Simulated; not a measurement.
Start of a relaxation of rock-salt NbN (1 1 1) on rock-salt MgO (1 1 1) (film strained to the substrate, started from cuts of the bulks and a machine-learned relaxation; slabs Mg6O5 and N4Nb4, which can lie off the formulas), prepared with a machine-learned potential:

```
CELL_PARAMETERS angstrom
      3.00776     0.00000    -0.00396
      1.50388     2.60480    -0.00011
      0.96831     0.45277    26.14163
ATOMIC_POSITIONS crystal
  Mg 0.52519 0.24125 0.05432
  Mg 0.87184 0.53000 0.15121
  Mg 0.19512 0.83524 0.24446
  Mg 0.50577 0.15107 0.33840
  Mg 0.80832 0.47949 0.43207
  Mg 0.09326 0.84791 0.52794
  O  0.20915 0.87749 0.10534
  O  0.53479 0.18164 0.19792
  O  0.85193 0.49169 0.29115
  O  0.15761 0.81424 0.38460
  O  0.46134 0.14160 0.47765
  N  0.42091 0.22721 0.58457
  N  0.72291 0.56399 0.68736
  N  0.03082 0.88205 0.79450
  N  0.35160 0.18842 0.90171
  Nb 0.08029 0.90955 0.63540
  Nb 0.36184 0.23084 0.74130
  Nb 0.68599 0.54315 0.84777
  Nb 0.02300 0.83381 0.94915
```

Method: PBE (plane waves to 420 eV, PAW). Scalar-relativistic, without spin–orbit coupling; the runs are not spin-polarised. Its k-point mesh 12×12×1, Fermi–Dirac width 0.05 eV.

Held fixed: cell quantities a, b, gamma; free forces relaxed under 0.04 eV/Å.

What does it relax into, and how much energy is released?

The energy falls by 0.917 eV, and the end has space group P1.

```
CELL_PARAMETERS angstrom
      3.00764    -0.00014     0.02811
      1.50374     2.60464     0.03554
      1.24612     0.65009    25.50097
ATOMIC_POSITIONS crystal
  Mg 0.45712 0.19841 0.04970
  Mg 0.75788 0.49894 0.14741
  Mg 0.05931 0.80007 0.24385
  Mg 0.36081 0.10122 0.34029
  Mg 0.66249 0.40233 0.43674
  Mg 0.96328 0.70387 0.53330
  O  0.10768 0.84849 0.09864
  O  0.40894 0.14971 0.19493
  O  0.71031 0.45085 0.29136
  O  0.01186 0.75201 0.38781
  O  0.31359 0.05310 0.48422
  N  0.61160 0.35356 0.58525
  N  0.91078 0.65252 0.68872
  N  0.20909 0.95062 0.79476
  N  0.50792 0.24940 0.89906
  Nb 0.26135 0.00326 0.63641
  Nb 0.56047 0.30209 0.74033
  Nb 0.85855 0.60013 0.84668
  Nb 0.15866 0.90004 0.94734
```
